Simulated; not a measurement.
Effect of uniaxial strain ε_xx = +0.50 % on WSi2

Base system: WSi2 (space group I4/mmm, No. 139; a = 3.2289 Å, c = 7.8697 Å; relaxed with 0.1 eV smearing). Axes: x, y, z lie along a, b, c of the conventional cell.

Now apply this change: the cell is stretched by 0.50 % along x with no lateral relaxation; the atoms relax in the strained cell.

Calculations: PBE (PAW, no spin-orbit coupling). k-mesh 25×25×25 (Γ-centred); smearing 0.1 eV (Fermi–Dirac).

```json
[
 {"quantity": "volume per atom", "base": "13.67 Å³", "changed": "13.74 Å³", "shift": "+0.07 Å³"},
 {"quantity": "space group", "base": "I4/mmm (No. 139)", "changed": "Immm (No. 71)", "shift": "–"},
 {"quantity": "energy relative to the base (free energy F)", "base": "0 meV/atom", "changed": "+0.4 meV/atom", "shift": "+0.4 meV/atom"},
 {"quantity": "pressure (mean of the normal stresses, compression positive)", "base": "0.0 GPa", "changed": "-1.0 GPa", "shift": "-1.0 GPa"},
 {"quantity": "band gap", "base": "zero", "changed": "zero", "shift": "–"},
 {"quantity": "stress (xx, yy, zz, yz, xz, xy; compression positive)", "base": "–", "changed": "(-2.0, -0.6, -0.5, 0.0, 0.0, 0.0) GPa", "shift": "–"}
]
```

No phonon test of stability was made. All final runs are without spin polarisation.
